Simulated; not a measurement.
Consider BaS in the rock salt structure (space group Fm-3m, No. 225; a = 6.331 Å). Axes: x, y, z lie along the cube axes.

Calculations: DFT with PBEsol, PAW potentials and a 420 eV plane-wave cutoff, spin-orbit coupling left out.

Now apply this change: every lattice vector is shortened by 1.00 %, atoms relaxed at fixed cell.

Q: Predict the stress tensor and what it implies for the stiffness.

A: Stress of the strained cell less that of the base (GPa, compression positive):
```
   1.50    0.00    0.00
   0.00    1.50    0.00
   0.00    0.00    1.50
```

Then B = −ΔP/(ΔV/V₀) with ΔV/V₀ = -0.0297 gives secant stiffness values (nonlinear terms included at this strain): B ≈ 51 GPa.

As a check, the harmonic strain energy −½ V₀ Δσ:ε is 4.5 meV/atom; the computed energy rise is 4.3 meV/atom.

No phonon test of stability was made.
